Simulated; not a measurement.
**A computed series for K2Sn2O3: element substitutions**

Take K$_{2}$Sn$_{2}$O$_{3}$ (space group R-3m, No. 166) as the base.

```
CELL_PARAMETERS angstrom
      3.01078     1.73827     4.69625
     -3.01078     1.73827     4.69625
      0.00000    -3.47655     4.69625
ATOMIC_POSITIONS crystal
  K  0.50000 0.50000 0.50000
  K  0.00000 0.00000 0.00000
  Sn 0.24294 0.24294 0.24294
  Sn 0.75706 0.75706 0.75706
  O  0.00000 0.50000 0.00000
  O  0.00000 0.00000 0.50000
  O  0.50000 0.00000 0.00000
```

Each row replaces one element on all its sites; cell and atoms are relaxed from the parent's structure, and all cells stay in R-3m, which keeps the K, Sc and H atoms on their inversion centres.

The values are results of PBEsol (plane waves to 420 eV, PAW, no SOC), not measurements.

| change | band gap | shortest interatomic distance |
|---|---|---|
| base | 0.98 eV | 2.044 Å |
| O → Se | [?] | 2.632 Å |
| K → Sc | zero | [?] |
| K → H | zero | [?] |

Q: Complete the table.

A: 
- O → Se, band gap: 0.38 eV
- K → Sc, shortest interatomic distance: 2.104 Å
- K → H, shortest interatomic distance: 1.906 Å

Whether these cells are dynamically stable was not tested. In Sn2H2O3 the shortest distance is H–Sn: symmetry keeps H from moving off its site to form a normal O–H bond, so this is not a realistic hydroxide. As relaxed here, K2Sn2Se3, Sc2Sn2O3 and Sn2H2O3 are hypothetical phases, not in the database extracts checked. The final runs are not spin-polarised. K2Sn2Se3 and Sn2H2O3 changed shape markedly on relaxing and may have left the parent's structure type. A zero or small gap of Sc2Sn2O3 and Sn2H2O3 can be the functional's error rather than a property of the material.

The program is an electronic-structure code.
